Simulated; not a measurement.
**BAs under a change: pressure 0.9 GPa**

The reference is BAs in the zinc blende structure (space group F-43m, No. 216; a = 4.732 Å).

Now apply this change: cell and atoms relaxed at a pressure of 0.9 GPa.

Calculations: LDA, no spin-orbit coupling. Γ-centred 12×12×12 mesh, Fermi–Dirac width 0.05 eV.

```csv
quantity,base,changed,shift
volume per atom,13.25 Å³,13.17 Å³,-0.08 Å³
density,5.37 g/cm³,5.41 g/cm³,+0.033 g/cm³
enthalpy H = E + PV relative to the base's energy,–,+0.07 eV/atom,–
band gap,1.11 eV,1.10 eV,not resolved
smallest direct gap,3.29 eV,3.30 eV,+0.01 eV
width of the top valence band,5.37 eV,5.40 eV,+0.036 eV
electron mass,"1.3 mₑ along k, 0.22 mₑ across (off the special points)","1.1 mₑ along k, 0.21 mₑ across (off the special points)",–
```

Cost of the whole job for the changed cell (relaxation, final SCF and bands): about 11 core-seconds (a rough figure).

Load acts through the strain it causes; cell and atoms are relaxed under it. Masses are band curvatures over ±0.01 Å⁻¹ around the lowest sampled point of the conduction band. That point lies at 0.82 of Γ–X in the base and 0.78 in the changed cell, because the path is sampled differently, so the small differences in band gap and in electron mass are not a resolved effect of pressure. Along k means along the line from Γ to the band edge. No phonon test of stability was made.
